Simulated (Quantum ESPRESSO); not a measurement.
Several settings converged on BP (R3m, 2 atoms in the cell)

```xyz
2
Lattice="1.6132 -0.9314 2.6343 0.0000 1.8627 2.6343 -1.6132 -0.9314 2.6343" Properties=species:S:1:pos:R:3 pbc="T T T"
B      0.0000     0.0000     0.0500
P      0.0000     0.0000     1.9757
```

Base method: PBE, SSSP 1.1.2 efficiency (PBE) pseudopotentials (plane waves; Quantum ESPRESSO 7.5).

Base settings: ecutwfc = 40 Ry; ecutrho = 320 Ry; occupations = smearing; smearing = fermi-dirac; degauss = 0.0036749 Ry; potentials = {B: b_pbe_v1.4.uspp.F.UPF, P: P.pbe-n-rrkjus_psl.1.0.0.UPF}; K_POINTS = automatic 5 5 5 0 0 0; conv_thr = 1e-10 Ry; mixing_beta = 0.4.

The count of work is k-points × plane waves × bands × iterations; it is no time. 

**The cutoff for other potential files**

Level: DFT, PBE, plane waves, PSlibrary ultrasoft (PBE) pseudopotentials.

In this ladder: pseudopotentials = {B: B.pbe-n-rrkjus_psl.1.0.0.UPF, P: P.pbe-n-rrkjus_psl.1.0.0.UPF}. Moved along: ecutrho.

The second cell is the first with its lattice scaled by 0.98.

The mesh stays at the base's, so the ladder's end is converged at best in this setting alone.

Only quantities that move along the ladder and can be compared are tabulated.

| ecutwfc | free energy less the last step's (meV/atom) | energy of the compressed cell less the first (meV/atom) | pressure (GPa) | gap on the mesh (eV) | count of work / last |
|---|---|---|---|---|---|
| 22 Ry | 99.69 | 25.69 | -4.51 | 0.986 | 0.11 |
| 28 Ry | 22.22 | 21.45 | -1.80 | 1.010 | 0.15 |
| 35 Ry | 5.35 | 20.06 | -0.80 | 1.012 | 0.21 |
| 42 Ry | 2.77 | 20.01 | -0.64 | 1.012 | 0.30 |
| 50 Ry | 1.76 | 19.93 | -0.63 | 1.012 | 0.39 |
| 60 Ry | 0.80 | 19.87 | -0.64 | 1.012 | 0.53 |
| 75 Ry | 0.22 | 19.84 | -0.62 | 1.012 | 0.73 |
| 100 Ry | 0.00 | 19.83 | -0.62 | 1.012 | 1.0 |

Coarsest ecutwfc that holds the pressure within 0.2 GPa of the last step, with all finer ones: 35 Ry, at 0.21 of the last step's count of work; the step before is off by 1.2 GPa.

Coarsest ecutwfc that holds the energy of the compressed cell less the first within 1 meV/atom of the last step, with all finer ones: 35 Ry, at 0.21 of the last step's count of work; the step before is off by 1.6 meV/atom.

Coarsest ecutwfc that holds the free energy within 2 meV/atom of the last step, with all finer ones: 50 Ry, at 0.39 of the last step's count of work; the step before is off by 2.8 meV/atom.

The energy difference between the two cells stays within 1 meV/atom of the last step's from 35 Ry on, the total only from 60 Ry on: much of the error is common to both cells and cancels.

At the lowest cutoff the pressure lies 3.9 GPa under the last step's, the usual sign of Pulay stress in an incomplete plane-wave basis.

**The density cutoff**

The second cell is the first with its lattice scaled by 0.98.

The mesh stays at the base's, so the ladder's end is converged at best in this setting alone.

Only quantities that move along the ladder and can be compared are tabulated.

```tsv
ecutrho	free energy less the last step's (meV/atom)	energy of the compressed cell less the first (meV/atom)	pressure (GPa)	largest difference of a force vector from the last step's (eV/Å)
80 Ry	-30.29	22.12	1.36	0.015
120 Ry	-0.38	18.65	-0.83	0.002
160 Ry	-0.02	18.57	-0.89	0.001
200 Ry	0.01	18.58	-0.89	0.001
240 Ry	0.00	18.58	-0.89	0.000
320 Ry	0.01	18.57	-0.89	0.000
400 Ry	0.01	18.57	-0.89	0.000
480 Ry	0.00	18.57	-0.89	0.000
640 Ry	0.00	18.57	-0.89	0.000
```

Coarsest ecutrho that holds the energy of the compressed cell less the first within 1 meV/atom of the last step, with all finer ones: 120 Ry; the step before is off by 3.6 meV/atom.

Coarsest ecutrho that holds the pressure within 0.2 GPa of the last step, with all finer ones: 120 Ry; the step before is off by 2.2 GPa.

Coarsest ecutrho that holds the forces within 0.01 eV/Å of the last step, with all finer ones: 120 Ry; the step before is off by 0.015 eV/Å.

On the base run: the starting cell has typed, rounded lattice constants, without a prior relaxation at this level. Its lattice was rescaled by up to half a per cent. One atom was moved a little off its site on purpose. In the base run, forces exceed 1 eV/Å.
